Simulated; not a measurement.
A (111) superlattice of 12 double layers of BeTe and 3 of MgSe (both in the zinc blende type), in-plane lattice that of BeTe; the cell holds Be12Te12Mg3Se3 (MgSe held in this type, which need not be the stable form). The layers are 39.2 Å (BeTe) and 10.8 Å (MgSe) thick, and the averaged potential energy of an electron has a slope of +1.4 MV/cm × e in BeTe.

Level of theory: PBE (plane waves to 420 eV, PAW). Spin–orbit coupling is left out. Its k-point mesh 9×9×1, Fermi–Dirac width 0.01 eV.

Question: If the potential steps at the two interfaces cancelled, what slope would periodicity ask of MgSe, and what drop builds up across BeTe?

Answer: The potential must return over a period, so the slope in MgSe is −(+1.4) × 39.2 / 10.8 = -5.1 MV/cm × e if the steps at the two interfaces cancel; the supercell shows -2.4. The two (111) interfaces are unlike, so their steps need not cancel, and three double layers of MgSe are thin for reading a slope. The drop across BeTe is 0.55 eV.
